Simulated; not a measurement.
**A computed series for KCl: response to strain**

Consider KCl in the rock salt structure (space group Fm-3m, No. 225; a = 6.243 Å). Axes: x, y, z lie along the cube axes.

Strains are applied to the cell and any free atomic positions relax; under biaxial strain the out-of-plane vector relaxes too.

Calculations: PBEsol, scalar-relativistic without spin-orbit coupling.

```csv
"biaxial strain, plane normal [111], relaxed out of plane (%)",out-of-plane strain (%)
0,0.00
0.42,?
0.83,-0.84
1.25,-1.29
1.67,-1.74
2.08,-2.19
2.5,-2.65
```

Problem. Fit ε⊥ = −νε + γε² (strains in %) to the rows shown and predict the withheld row.

Solution. Least squares on the printed values gives ν = 1.00 (the biaxial Poisson response) and γ = -0.025 (largest residual 0.01 %); this predicts -0.42 %, and the run gives -0.41 %, in agreement.

Stability against distortions was not tested.
